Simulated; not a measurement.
Start of a relaxation of (Sn)7/(CdTe)5 zinc blende (110) superlattice on Sn (the substrate's cell is 0.1 % off cubic on its mesh, so the two in-plane strains differ):

```
CELL_PARAMETERS angstrom
      4.71039     0.00000     0.00000
      0.00000     6.65201     0.00000
      0.00000     0.00000    28.17204
ATOMIC_POSITIONS crystal
  Sn 0.00000 0.00000 0.00000
  Sn 0.50000 0.25000 0.00000
  Sn 0.50000 0.50000 0.08360
  Sn 0.00000 0.75000 0.08360
  Sn 0.00000 0.00000 0.16720
  Sn 0.50000 0.25000 0.16720
  Sn 0.50000 0.50000 0.25080
  Sn 0.00000 0.75000 0.25080
  Sn 0.00000 0.00000 0.33440
  Sn 0.50000 0.25000 0.33440
  Sn 0.50000 0.50000 0.41800
  Sn 0.00000 0.75000 0.41800
  Sn 0.00000 0.00000 0.50160
  Sn 0.50000 0.25000 0.50160
  Cd 0.50000 0.50000 0.58488
  Te 0.00000 0.75000 0.58488
  Cd 0.00000 0.00000 0.66784
  Te 0.50000 0.25000 0.66784
  Cd 0.50000 0.50000 0.75080
  Te 0.00000 0.75000 0.75080
  Cd 0.00000 0.00000 0.83376
  Te 0.50000 0.25000 0.83376
  Cd 0.50000 0.50000 0.91672
  Te 0.00000 0.75000 0.91672
```

Level of theory: PBE (plane waves to 420 eV, PAW). No spin–orbit coupling. Its k-point mesh 7×5×1, Fermi–Dirac width 0.01 eV.

Held fixed: cell quantities a, b, angles; free forces relaxed under 0.02 eV/Å.

**Question.** What does it relax into, and how much energy is released?

**Answer.** The energy falls by 0.207 eV, and the end has space group Pmm2, which the start had and the run cannot lower.

```
CELL_PARAMETERS angstrom
      4.71039     0.00000     0.00000
      0.00000     6.65201     0.00000
      0.00000     0.00000    28.22649
ATOMIC_POSITIONS crystal
  Sn 0.00000 0.00005 0.00473
  Sn 0.50000 0.24750 0.99691
  Sn 0.50000 0.47195 0.08371
  Sn 0.00000 0.72282 0.08398
  Sn 0.00000 0.97726 0.16704
  Sn 0.50000 0.22799 0.16760
  Sn 0.50000 0.47700 0.25080
  Sn 0.00000 0.72800 0.25080
  Sn 0.00000 0.97726 0.33456
  Sn 0.50000 0.22799 0.33400
  Sn 0.50000 0.47195 0.41789
  Sn 0.00000 0.72282 0.41762
  Sn 0.00000 0.00005 0.49687
  Sn 0.50000 0.24750 0.50470
  Cd 0.50000 0.51277 0.58188
  Te 0.00000 0.77264 0.58540
  Cd 0.00000 0.03314 0.66866
  Te 0.50000 0.27926 0.66819
  Cd 0.50000 0.52792 0.75080
  Te 0.00000 0.77634 0.75080
  Cd 0.00000 0.03314 0.83294
  Te 0.50000 0.27926 0.83341
  Cd 0.50000 0.51277 0.91972
  Te 0.00000 0.77264 0.91621
```
